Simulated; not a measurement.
AlN: biaxial strain +2.50 %, plane normal [001], relaxed out of plane

Start from AlN in the zinc blende structure (space group F-43m, No. 216; a = 4.370 Å). Axes: x, y, z lie along the cube axes.

The change: biaxial strain +2.50 %, plane normal [001], relaxed out of plane (Cartesian); in-plane vectors clamped, the third vector and the atoms free.

The values are results of r2SCAN, no spin-orbit coupling, not measurements. k-mesh 13×13×13 (Γ-centred); smearing 0.05 eV (Fermi–Dirac).

| quantity | base | changed | shift |
|---|---|---|---|
| volume per atom | 10.43 Å³ | 10.65 Å³ | +0.22 Å³ |
| shortest interatomic distance | 1.892 Å | 1.907 Å | +0.0145 Å |
| energy relative to the base (free energy F) | 0 meV/atom | +11 meV/atom | +11 meV/atom |
| pressure (mean of the normal stresses, compression positive) | 0.01 GPa | -4.46 GPa | -4.47 GPa |
| band gap | 3.94 eV | 3.65 eV | -0.29 eV |
| gap character | – | indirect, Γ → M | – |
| smallest direct gap | 4.84 eV | 4.50 eV | -0.34 eV |
| electron mass | 0.51 mₑ along k, 0.33 mₑ across (at X) | 0.47 mₑ along k, 0.35 mₑ across (at M, the cubic cell's X point along the plane normal) | – |
| hole mass | – | 0.32 mₑ out of plane, 1.4 mₑ in plane (at Γ) | – |
| valence-band top at Γ (three highest levels, from the VBM) | – | 0.00, -0.20, -0.20 eV | – |
| out-of-plane strain | – | -2.80 % | – |
| ratio −ε⊥/ε∥ | – | 1.12 | – |

Final structure (turned so that z lies along the plane normal):

```xyz
2
Lattice="3.1671 0.0000 0.0000 0.0000 3.1671 0.0000 1.5836 -1.5836 2.1237" Properties=species:S:1:pos:R:3 pbc="T T T"
Al     0.0000     0.0000     0.0000
N      3.1671     1.5836     1.0619
```

Effective masses come from finite differences of ±0.01 Å⁻¹. Along k means along the line from Γ to the band edge. No phonon test of stability was made. This is not the structure that AlN has at room temperature and ambient pressure. k-point labels follow each cell's own Brillouin zone.
